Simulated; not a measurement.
GaSb: response to strain

The parent structure is GaSb in the zinc blende structure (space group F-43m, No. 216; a = 6.049 Å). Axes: x, y, z lie along the cube axes.

Strains are applied to the cell and any free atomic positions relax.

All numbers come from LDA, PAW, 420 eV (without spin-orbit coupling).

Candidates:
(a) tensor shear ε_xy = +1.43 %
(b) tensor shear ε_xy = +0.86 %
(c) tensor shear ε_xy = +1.71 %
(d) tensor shear ε_xy = +2.00 %

Notes on the quantities. energy relative to the base: free energy F.

Q: Order them by energy relative to the base, highest first.

A: (d) tensor shear ε_xy = +2.00 % (+5.8 meV/atom), (c) tensor shear ε_xy = +1.71 % (+4.2 meV/atom), (a) tensor shear ε_xy = +1.43 % (+3.0 meV/atom), (b) tensor shear ε_xy = +0.86 % (+1.1 meV/atom)

Stability against distortions was not tested. All final runs are without spin polarisation.
